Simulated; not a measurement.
Output of an unnamed-code run (abridged):

```
WARN the atoms were moved onto the symmetric positions of the space group found under crystal.symmetry.tolerance 1.0e-5 (fractional …
WARN dft: RAYON_NUM_THREADS=1 ignored (pool sized by the plan → 1); use --threads N
Pseudopotentials: kind: paw
Pseudopotential: Mn, paw, valence charge 15
Pseudopotential: S, paw, valence charge 6
Crystal: 4 atoms, lattice volume = 87.151 Å³
Basis set: ecut = 420 eV, 1725 PW (Γ)
Bands: 30, of which v1, the nominal top of the filled ones, is band 21 counted from 1 (20 counted from 0)
Symmetry: 6 space group operations
Space group: P3m1 (ITA 156), of the structure as read, at distance tolerance 4.4e-5 Å
Magnetic group: BNS 156.49 (UNI 1279), of the structure as read, at distance tolerance 4.4e-5 Å
k-points: 20 of 147 (time reversal used)
PAW frozen core: Mn, regenerated for the run's functional, and the local potential with it
PAW frozen core: S, regenerated for the run's functional, and the local potential with it
Initial density: superposition of atomic densities (chi_scale 0.1, normalization cell, long waves kept (reshape's long-wave potential 0.01 eV rms))
Starting moments: Σ|m| = 8 μB on 2 of 4 sites
Initial wavefunctions: pseudopotential atomic-orbital guess
Eigensolver: davidson
Functional: x = slater, c = lda
SCF iter   1: F=—  HF=-9421.802225 eV  |F-HF|=—  |Δ(HF+E_count)|=         —  Δρ=7.50e-2 (↑7.50e-2 ↓1.87e-2)  dr2=4.39e0  dr2_m=1.35e0  M=9.522 μB ∫|m|=9.522 μB  β_m=0.30  ethr=3.10e-3  ⟨swp⟩=5.4  Hψ=4707  notcnv=0
Mixer restart at iter 1: flushing history
all-band conjugate gradients solve this SCF's bands
preconditioner: auto → Kerker (q_TF=auto, 2.416 Å⁻¹)
spin=Collinear: Kerker preconditioning applied to the charge; magnetization (m = ρ↑ − ρ↓) channel mixes plain (no charge-response kernel on spin).
SCF iter   2: F=—  HF=-9421.916930 eV  |F-HF|=—  |Δ(HF+E_count)|=   1.15e-1  Δρ=3.94e-2 (↑3.94e-2 ↓1.62e-2)  dr2=1.36e0  dr2_m=4.81e-1  M=9.558 μB ∫|m|=9.558 μB  β_m=0.46  ethr=3.10e-3  ⟨swp⟩=3.0  Hψ=2520  notcnv=0  defer=1
   [... lines left out ...]
SCF iter  18: F=—  HF=-9422.456149 eV  |F-HF|=—  |Δ(HF+E_count)|=   5.12e-6  Δρ=5.00e-5 (↑3.78e-5 ↓5.00e-5)  dr2=1.47e-5  dr2_m=1.49e-7  M=-0.002 μB ∫|m|=8.964 μB  β_m=0.98  ethr=1.37e-7  ⟨swp⟩=2.2  Hψ=1681  notcnv=0
SCF iter  19: F=—  HF=-9422.456147 eV  |F-HF|=—  |Δ(HF+E_count)|=   1.96e-6  Δρ=9.96e-6 (↑9.19e-6 ↓9.96e-6)  dr2=1.15e-6  dr2_m=3.63e-9  M=-0.002 μB ∫|m|=8.964 μB  β_m=0.99  ethr=3.50e-8  ⟨swp⟩=1.0  Hψ=1200  notcnv=0
SCF iter  20: F=—  HF=-9422.456147 eV  |F-HF|=—  |Δ(HF+E_count)|=   1.59e-7  Δρ=6.18e-6 (↑6.18e-6 ↓3.05e-6)  dr2=1.02e-7  dr2_m=6.95e-9  M=-0.002 μB ∫|m|=8.964 μB  β_m=0.99  ethr=2.74e-9  ⟨swp⟩=2.0  Hψ=1574  notcnv=0
SCF iter  21: F=-9422.456147 eV  HF=-9422.456147 eV  |F-HF|=1.12e-8  |Δ(HF+E_count)|=   8.36e-9  Δρ=2.16e-6 (↑1.45e-6 ↓2.16e-6)  dr2=1.66e-8  dr2_m=2.32e-10  M=-0.002 μB ∫|m|=8.964 μB  ethr=2.38e-10  ⟨swp⟩=2.6  Hψ=4019  notcnv=0
SCF 1 converged in 21 iterations: F = -9422.456147 eV  dr2 = 1.66e-8
WARN: the starting moments were not kept: 1 of 2 ended reversed and 1 kept their direction, counting a site from 0.1 μB …
this state was not tested for a lower state beside it, because too few of the mixer's solves of this state at the end of the SCF gave a reading for the test …
SCF converged after 21 iterations
Magnetization: -0.0017 μB (20.9992 up, 21.0008 down)
Absolute magnetization: 8.9642 μB (∫|ρ↑−ρ↓|, with the PAW one-centre terms)
Spin contamination: 4.5807 ħ² per cell (⟨S²⟩ above its minimum at these occupations)
Per-site moments (μB) at R_I (Å): [(3.9292209649969965, 0.9970552095230661), (-3.8988866870437087, 0.9799944447686251), (0.05508424341629108, 0.9799944447686251), (-0.05893801155590162, 1.0005929703791996)]
Free energy (F): -9422.456147 eV
Harris-Foulkes:  -9422.456147 eV  (|F-HF|=1.12e-8)
Internal energy: -9422.445233 eV  (E = F + TS)
E sigma→0 (E₀):  -9422.450690 eV
Entropy (-TS):   -0.010914 eV (-2.728 meV/atom)
Fermi energy:    7.066317 eV
--- Per-component energies (eV) ---
  E_band       = -713.354110
  E_kinetic    = 812.262666
  E_local      = -5602.288272  (includes V_loc(G=0)·N_el)
  E_nonlocal   = 567.911864
  E_hartree    = 2294.999842
  E_xc         = -411.413764
  E_vxc        = -457.148748  (∫ρ·V_xc dr)
  E_paw        = -3633.121075  (= ΣΔE_a)
  E_vpaw       = -624.097113  (= ΣTr[D̂ρ^β])
  E_aug_tail   = -0.000017  (compensation charges beyond the density's cutoff)
   [... lines left out ...]
--- Stress (GPa, compression-positive) ---
       -6.379030       0.000000       0.000000
        0.000000      -6.379030      -0.000000
        0.000000      -0.000000      -9.331640
  P = ⅓ Tr σ = -7.3632 GPa (-73.632 kbar)
  The stress holds the Pulay correction. Without it, at fixed plane waves, as pw.x and ABINIT print it: P = -7.3848 GPa
--- Band table (eV; the first three rows and the last of 40) ---
  k-point 0 ↑: bands = ["-73.7472", "-69.4506", "-42.8689", "-42.8689", "-42.8204", "-38.6722", "-38.6657", "-38.6657", "-6.5784", "-5.7976", "1.7173", "2.5475", "2.5475", "3.0713", "3.7818", "3.7818", "4.5388", "4.5388", "5.9494", "6.8121", [...]
  k-point 1 ↑: bands = ["-73.7472", "-69.4506", "-42.8689", "-42.8689", "-42.8204", "-38.6722", "-38.6657", "-38.6657", "-6.4396", "-5.9670", "1.9776", "2.5437", "2.5437", "2.7475", "3.7280", "3.7280", "4.6193", "4.6193", "5.9726", "6.8211", [...]
  k-point 2 ↑: bands = ["-73.7472", "-69.4506", "-42.8694", "-42.8690", "-42.8203", "-38.6721", "-38.6663", "-38.6658", "-6.4776", "-5.7477", "1.8626", "2.3954", "2.6051", "3.0994", "3.4926", "3.7716", "4.4806", "4.5458", "5.7601", "6.3641", [...]
  k-point 19 ↓: bands = ["-73.7191", "-69.4761", "-42.8436", "-42.8429", "-42.7894", "-38.6991", "-38.6979", "-38.6893", "-5.7519", "-5.6811", "1.9392", "2.0940", "2.5197", "2.9099", "3.1607", "3.6334", "4.2923", "4.7374", "5.1119", "5.4566", [...]
```

The structure:

```xyz
4
Lattice="3.9733 0.0000 0.0000 -1.9867 3.4410 0.0000 0.0000 0.0000 6.3742" Properties=species:S:1:pos:R:3 pbc="T T T"
Mn     0.0000     2.2940     6.4168
Mn     1.9867     1.1470     3.1799
S      1.9867     1.1470     0.8041
S      0.0000     2.2940     3.9912
```
Moments meant for the start (each program seeds them in its own way; μB, in the order of the atoms Mn Mn S S): 4.0 4.0 0.0 0.0.

Question: Reconstruct the input of this run.

Answer: Other spellings and defaults could give the same log, and not every line can be read from it. The input that was run (DFT, LDA (PW92), plane waves, default PAW files made with PBE):

Unnamed-code input:
```yaml
# MnS
crystal:
  lattice:
    - [3.973348, 0.000000, 0.000000]
    - [-1.986674, 3.441021, 0.000000]
    - [0.000000, 0.000000, 6.374243]
  atoms:
    - { symbol: Mn, position: [0.333333, 0.666667, 1.006684], spin: 4.0 }
    - { symbol: Mn, position: [0.666667, 0.333333, 0.498860], spin: 4.0 }
    - { symbol: S, position: [0.666667, 0.333333, 0.126150] }
    - { symbol: S, position: [0.333333, 0.666667, 0.626140] }
basis:
  ecutwfc: 420.0
kpoints:
  mp_grid: { grid: [7, 7, 3] }
hamiltonian:
  xc: lda
  pseudopotentials: { kind: paw }
magnetization:
  spin_polarized: true
scf:
  occupations: { method: fermi_dirac, width: 0.1 }
output:
  forces: true
  eigenvalues: true
  stress: true
```

The starting cell comes from a database of computed structures (which also holds hypothetical and non-ambient phases and stackings), without a prior relaxation at this level. Its lattice was rescaled by up to half a per cent. One atom was moved a little off its site on purpose. The magnetic order is the one reached from the typed start; others were not searched systematically. The program warned that a starting moment was not kept. With a pressure of about -7 GPa the cell is away from its equilibrium volume at this level. The unnamed code's pressure includes its estimate of the finite-basis (Pulay) stress.

The unnamed code is a first-principles code.
